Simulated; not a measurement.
System: TiAl3 (I4/mmm, No. 139). Method: r²SCAN+rVV10 (PAW).

Run with plane-wave cutoff 560 eV, 20×20×20 k mesh, Fermi–Dirac smearing 0.05 eV, no spin polarisation, scalar-relativistic PAW data made under PBE.

Shape and atoms are relaxed at each volume.

Pressure at four volumes; x = ln(V/15.582 Å³). One pressure is withheld.

```json
[
 {"V (Å³/atom)": "14.959", "x": "-0.0408", "P (GPa)": "5.15"},
 {"V (Å³/atom)": "15.582", "x": "0.0000", "P (GPa)": "-0.01"},
 {"V (Å³/atom)": "15.894", "x": "0.0198", "P (GPa)": "-2.22"},
 {"V (Å³/atom)": "16.205", "x": "0.0392", "P (GPa)": "?"}
]
```

Pass a parabola P(x) through the three rows shown, estimate the bulk modulus and its pressure derivative near zero pressure, and predict the withheld pressure.

Slopes between the rows: (-0.01 − (5.15))/(0.0000 − (-0.0408)) = -126.47 and (-2.22 − (-0.01))/(0.0198 − (0.0000)) = -111.62 GPa. Their difference over the span 0.0606 is c = 14.85/0.0606 = 245.0 GPa, so P(x) = 5.15 + (-126.47)(x − (-0.0408)) + 245.0 (x − (-0.0408))(x − (0.0000)). At the middle row B = −dP/dx = −[-126.47 + 245.0 × 0.0408] = 116.5 GPa, and B′ = dB/dP = 2c/B = 4.2. At x = 0.0392 the parabola gives -4.20 GPa; the run gives -4.23 GPa. The Birch–Murnaghan fit to the energies at all volumes has B0 = 117 GPa and B′ = 4.0.
